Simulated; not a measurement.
Abridged output:

```
Relaxation: its limit of steps is 50 (relax.max_steps)
Pseudopotential: Ti, paw, valence charge 12
Crystal: 3 atoms, lattice volume = 51.746 Å³
Basis set: ecut = 500 eV, 1321 PW (Γ), exchange–correlation on 144×144×96 points (64 copies of the dense FFT grid, shifted against one another)
Bands: 22, of which v1, the nominal top of the filled ones, is band 18 counted from 1 (17 counted from 0)
Symmetry: 8 space group operations
k-points: 704 of 4500
Functional: x = r2scan, c = r2scan; τ floored in thin density (d = 2e-4 eV/Å³)
SCF iter   1: F=—  HF=-7513.821623 eV  |F-HF|=—  |Δ(HF+E_count)|=         —  Δρ=7.06e-2  dr2=2.74e0  dr2_τ=9.61e-2  ethr=3.10e-3  ⟨swp⟩=3.1  Hψ=53902  notcnv=0
SCF iter   2: F=—  HF=-7513.285363 eV  |F-HF|=—  |Δ(HF+E_count)|=   5.36e-1  Δρ=2.92e-2  dr2=5.61e-1  dr2_τ=1.85e-2  ethr=3.10e-3  ⟨swp⟩=2.4  Hψ=35303  notcnv=0
SCF 1 converged in 14 iterations: F = -7513.204833 eV  dr2 = 6.37e-11
relax step   1: F+E_penalty+E_count = -7513.20483262 eV  Δ(F+E_penalty+E_count) = +0.000e0 eV  max|allowed force component| = 1.779e-3 eV/Å  Δτ_max = 0.0000 Å  (14 SCF iters, accepted)
Crystal: 3 atoms, lattice volume = 51.746 Å³
SCF iter   1: F=—  HF=-7513.204833 eV  |F-HF|=—  |Δ(HF+E_count)|=         —  Δρ=2.44e-7  dr2=6.34e-11  dr2_τ=1.62e-13  ethr=1.00e-12  ⟨swp⟩=1.9  Hψ=89998  notcnv=0
SCF iter   2: F=—  HF=-7513.204833 eV  |F-HF|=—  |Δ(HF+E_count)|=  1.34e-10  Δρ=1.35e-6  dr2=2.03e-9  dr2_τ=5.71e-11  ethr=1.00e-12  ⟨swp⟩=4.0  Hψ=47531  notcnv=0  recentre
SCF 2 converged in 3 iterations: F = -7513.204833 eV  dr2 = 2.58e-13
SCF converged after 3 iterations
Free energy (F): -7513.204833 eV
Internal energy: -7513.115562 eV  (E = F + TS)
E sigma→0 (E₀):  -7513.160197 eV
Entropy (-TS):   -0.089271 eV (-29.757 meV/atom)
Fermi energy:    13.293274 eV
--- Forces (eV/Å), atoms counted from 1 ---
  atom   1  Ti     0.00000000     0.00000000     0.00000000
  atom   2  Ti    -0.00000000    -0.00177922     0.00000000
  atom   3  Ti     0.00000000     0.00177922     0.00000000
--- Stress (GPa, compression-positive) ---
       -1.062316      -0.000000       0.000000
       -0.000000      -2.627398       0.000000
        0.000000       0.000000      -0.656648
  P = ⅓ Tr σ = -1.4488 GPa (-14.488 kbar)
--- Relaxed structure (1 steps of the walk, 1 accepted, 0 SCFs on fresh bases) ---
  atoms:
    - { symbol: Ti, position: [0.0, 0.0, 0.0] }
    - { symbol: Ti, position: [0.3333333333499999, 0.6666666667, 0.5] }
    - { symbol: Ti, position: [0.6666666666500001, 0.3333333333, 0.5] }
```

Q: What was computed, and what are the main results?

A: Ti, 3 atoms in the cell, with DFT with r2SCAN, PAW potentials and a 500 eV plane-wave cutoff, no spin-orbit coupling, earlier PAW set. The last SCF converged to F = -7513.204833 eV, or -2504.4016 eV per atom, at a pressure of -1.45 GPa. The total energy compares only with runs of the same code, potentials and settings.

The cells carry an imposed strain or load. No phonon test of stability was made. The final runs are not spin-polarised. The cell was made from Ti (space group P6/mmm, No. 191; a cell from a computed database, its experimental status unchecked) by this change: uniaxial strain ε_yy = +1.30 %. This is not the structure that Ti has at room temperature and ambient pressure.

Keys are those of the program.
